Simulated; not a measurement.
Consider a 32-atom cell of (Al,Ga)N started in the zinc blende structure, site fractions Al 0.500, Ga 0.500, short-range order -0.21 in the first shell of the mixed sites (0 is random, a negative value favours unlike neighbours), space group P1 at the end. Its start, already relaxed with the learned potential CHGNet, so that its volume and bond lengths lie close to the final ones:

```xyz
32
Lattice="-4.4743 4.4743 4.4740 4.4743 -4.4743 4.4740 4.4744 4.4743 -4.4740" Properties=species:S:1:pos:R:3 pbc="T T T"
Ga     4.4804     2.2307    -2.2301
Al     4.4787    -0.0057    -0.0050
Ga     4.4804    -2.2307     2.2303
Ga     2.2366     4.4857    -2.2258
Ga     0.0058     0.0069     0.0062
Al     2.2372     2.2378     0.0002
Ga     2.2370     0.0008     2.2386
Ga     4.4679     2.2311     2.2304
Al     2.2367    -2.2268     4.4840
Al    -0.0041     4.4688     0.0047
Al    -0.0047     2.2418     2.2420
Ga     2.2257     4.4626     2.2346
Al    -0.0043     0.0053     4.4689
Al     2.2256     2.2358     4.4636
Ga    -2.2254     4.4741     2.2258
Al    -2.2256     2.2271     4.4746
N      1.1189    -1.1159     3.4078
N      5.5934     1.1138     1.0654
N      1.1190     3.3582    -1.0680
N     -1.0873     1.1456     3.3765
N      1.1190     1.1773     1.1279
N      3.3576     3.3608     1.0665
N      3.3578     1.1159     3.4089
N     -3.3262     3.3283     3.3782
N     -1.0875     3.3268     1.0963
N      1.1194     5.5926     1.0651
N      1.0889     3.3286     3.3776
N      3.3233    -3.3288     3.3756
N      1.1189     1.1135     5.5433
N      3.3236     3.3268    -3.3786
N      3.3524     1.1166    -1.0650
N      3.3533    -1.1138     1.0682
```

The mixing enthalpy is taken against the end members in the zinc blende type (which need not be the stable form of AlN and GaN), relaxed in the same cell and mesh.

Level of theory: PBE (plane waves to 420 eV, PAW). No spin–orbit coupling; PBE gaps are too small against experiment. Its k-point mesh 3×3×3, Fermi–Dirac width 0.01 eV.

```json
[
 {"end member": "AlN", "weight": "0.500", "volume per atom (Å³)": "10.67", "PBE gap (eV)": "3.31"},
 {"end member": "GaN", "weight": "0.500", "volume per atom (Å³)": "11.77", "PBE gap (eV)": "1.54"}
]
```

Task: Predict the alloy's mixing enthalpy and gap. The result also lists the volume and bond lengths after the PBE relaxation.

Result: 
| Item | Result |
|---|---|
| volume per atom | 11.20 Å³ |
| Ga–N bonds | 1.968 Å on average, from 1.959 to 1.978 (32) |
| Al–N bonds | 1.908 Å on average, from 1.900 to 1.916 (32) |
| mixing enthalpy per site of the mixed sublattice | 4 meV |
| departure of the mean lattice parameter from Vegard's line | under 0.15 %, inside the noise of the relaxations |
| PBE gap over the mesh and listed points off it | 2.64 eV |
